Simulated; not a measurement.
Band offsets of ZnSe less BeTe at a (001) junction, both in the zinc blende type on the lattice of ZnSe, with a Be plane between Te and Se at both interfaces, from a 6/6 superlattice relaxed at PBE. Every level ran on that geometry; hybrids on coarser meshes.

Methods: PBE (plane waves to 420 eV, PAW); HSE06 (plane waves to 420 eV, PAW). Geometries and values that name no level are of the first. No spin–orbit coupling; with elements this heavy it can move edges by tenths of an eV. Its k-point mesh 6×6×1, Fermi–Dirac width 0.01 eV. HSE06 ran on meshes of its own (5×5×4, 4×4×1); its edges and gaps are taken over the mesh and over extra points off it, mostly where PBE has its edges.

```json
[
 {"level": "PBE", "valence offset (eV)": "-0.55", "conduction offset (eV)": "-1.29", "alignment": "type II"},
 {"level": "HSE06 edges, PBE line-up", "valence offset (eV)": "…", "conduction offset (eV)": "…", "alignment": "…"},
 {"level": "HSE06", "valence offset (eV)": "…", "conduction offset (eV)": "…", "alignment": "–"}
]
```

Task: Fill in the missing entries.

Result: 
- HSE06 edges, PBE line-up, valence offset (eV): -0.73
- HSE06 edges, PBE line-up, conduction offset (eV): -1.04
- HSE06 edges, PBE line-up, alignment: type II
- HSE06, valence offset (eV): -0.76
- HSE06, conduction offset (eV): -1.07

Against the last row, PBE's valence offset differs by +0.21 eV and its conduction offset by -0.22 eV (PBE less that row).
